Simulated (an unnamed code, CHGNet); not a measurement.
For quartz-high SiO₂ (high-temperature phase), the machine-learned potential CHGNet-r²SCAN (trained on r²SCAN data) gives:

* **lattice parameter a**: 5.074 Å
* **c axis length**: 5.519 Å

**Question.** What does r²SCAN+rVV10 in the unnamed code (PAW) give for the same quantities?

**Answer.** 
- lattice constant a: 5.050 Å (shrinks by 0.5 %)
- lattice parameter c: 5.535 Å (grows by 0.3 %)

Changes are worked out from the printed values.

Unless a cell is named, each level is at its own relaxed cell (CHGNet-r²SCAN 13.67, r²SCAN+rVV10 13.58 Å³/atom).

Caveats: symmetry holds this phase in the static calculation, where it need not be a minimum (r²SCAN+rVV10). The unnamed code's density-functional and Hartree–Fock values are scalar-relativistic unless marked +SOC, with PAW data made under PBE.

The unnamed code is a quantum-chemistry and plane-wave program.
